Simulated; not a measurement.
For CuCl in the zinc blende structure at 275 K, quasi-harmonic approximation with DFT at the PBEsol level gives a volume expansion coefficient α_V = 39.01 × 10⁻⁶ K⁻¹, an isothermal bulk modulus B_T = 47.3 GPa, a molar volume V_m = 22.534 cm³/mol and C_V = 46.96 J/(mol K). Dynamical quadrupoles are not included in the interpolation of the phonons between the solved wave vectors.

Problem. Work out the Grüneisen parameter, C_P and the adiabatic bulk modulus.

Solution. γ = α_V B_T V_m / C_V = 0.89. C_P − C_V = α_V² B_T V_m T = 0.45 J/(mol K), so C_P = 47.40 J/(mol K). B_S = B_T C_P/C_V = B_T (1 + α_V γ T) = 47.7 GPa.

The PAW data sets were generated under PBE and serve the other functionals too.
